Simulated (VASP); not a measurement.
Mg2Si: transverse stress against strain

Mg2Si (antifluorite, Fm-3m, 21.052 Å³/atom and stress up to 0.08 GPa in the relaxed cell, cube axes along x, y and z) under a strain ε along a cube axis (axis z), the other axes held. PBEsol in VASP (plane waves, PAW), 480 eV, 8×8×8 Γ-centred mesh, Gaussian smearing 0.05 eV; ions are relaxed, or left where forces stay under 0.02 eV/Å, within the symmetry of each cell. Stress is positive for a compressed cell.

Here s stands for strain and y for stress xx.

```
strain (%)  stress xx (GPa)
----------  ---------------
-3.00                     ?
-1.50                  0.49
-1.00                  0.35
-0.50                  0.21
0.00                   0.08
0.50                  -0.05
1.00                  -0.17
1.50                  -0.28
```

The 7 complete rows are fitted with a straight line, y against s. Means: s 0, y 0.090. About the means, the sum of products is -1.8050 and the sum of squares of s is 7.0000; the slope is their ratio. Least squares gives y = 0.090 - 0.2579·s. Residuals (row less fit): 0.013, 0.002, -0.009, -0.010, -0.011, -0.002, 0.017; standard error 0.012 (degrees of freedom: 5). The slope gives the elastic constant C12 = 25.8 ± 0.5 GPa (± standard error of the fit, which holds the terms cut off).

Q: Predict the withheld y at s = -3.00 from the fit, and compare with the calculation.

A: y = 0.090 - 0.2579 × (-3.0) = 0.864 GPa. The calculation gives 0.96 GPa, 0.096 GPa above the prediction (7.7 % of the range of y in the table). The row lies outside the fitted rows, so this is an extrapolation. From the scatter of the fitted rows alone, a prediction at this place has a standard error of 0.019 GPa, so the miss is 5.1 times that.

A polynomial of degree 2 through the 12 other runs of the series gives 0.96 there, so most of the miss is curvature that the fit leaves out. This level leaves no gap over 0.05 eV at strain -3.00, -1.50, -1.00 %. Rows are the converged runs of the series near zero and its far end, less any whose ions stayed unrelaxed beside relaxed ones; series whose fitted rows scatter by over a few per cent of the range, as at a crossing or softening among them, aren't shown in this form. Most that stay on the fit to the last digits aren't either.
